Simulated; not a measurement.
Functionals compared on OH on monolayer 1H WS2, one in a 3x3 cell, started at the site 'over W at depth 1.6 Å', in the program (plane waves, PAW). The structure was relaxed with PBE; the other rows are single points on it, each with its references at the same level. Cutoff 420 eV (500 eV for r2SCAN). The points keep PBE's geometry, so the relaxation of a polaron and the settling of charge on one site are left out.

Host crystal: monolayer 1H WS2, with a band gap (PBE, scalar-relativistic without spin-orbit coupling).

Slab: 29 atoms; k 2x2x1, smearing 0.01 eV, dipole-corrected; 1 atoms held, the rest relaxed; no symmetry held; spin-polarised, ending with about 1.0 μB a cell; orders that need a larger cell were not tried, no spin-orbit, no U, no dispersion correction. At the end it is bonded to S. In PBE it is, or lies within 0.03 eV of, the lowest of the starts that converged. These notes are the PBE run's. r2SCAN: The program's check for a lower electronic state was not made. Adsorption energies are against H2O(g) − ½ H2(g). A negative adsorption energy means that the adsorbate is more stable on the surface than in its reference.

```tsv
functional	adsorption energy (eV)	magnetic moment of the cell (μB)	rough cost of the single point
PBE	2.59	1.00	–
RPBE	2.67	1.00	about 2.8 core-minutes (a rough figure)
r2SCAN	?	1.00	around 5 core-minutes (rough)
```

Q: Some entries are withheld; supply them.

A: 
- r2SCAN, adsorption energy (eV): 2.62

The program is a first-principles code.
